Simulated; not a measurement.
A geometry from early in the relaxation of a constructed model of the (111) surface of fcc Al, a layer of Ir in place of the third plane (bottom of the slab: a bare face, its two planes held).

```
CELL_PARAMETERS angstrom
      2.85810     0.00000     0.00000
     -1.42905     2.47518     0.00000
      0.00000     0.00000    28.00000
ATOMIC_POSITIONS crystal
  Al 0.33333 0.66667 0.28735
  Al 0.66667 0.33333 0.37070
  Al 0.00000 0.00000 0.45404
  Ir 0.33333 0.66667 0.54167
  Al 0.66667 0.33333 0.62930
  Al 0.00000 0.00000 0.71265
```

Set-up: 6 atoms, 11.9 Å thick at the start with caps and adatoms (thin: gaps and levels are the slab's own); mesh 15x15x1; 0.1 eV smearing; dipole correction on; one frame; held to the start's symmetry, so lower structures may exist; no spin, no spin-orbit, no U.

Q: Which of the free atoms feel forces over three tenths of the largest with PBE, and what are they? Held atoms (counted from 1): 1, 2.

A: 

```
atom  Fx (eV/Å)    Fy     Fz
----  ---------  ----  -----
Al5        0.00  0.00  -1.77
Al3        0.00  0.00   1.59
```
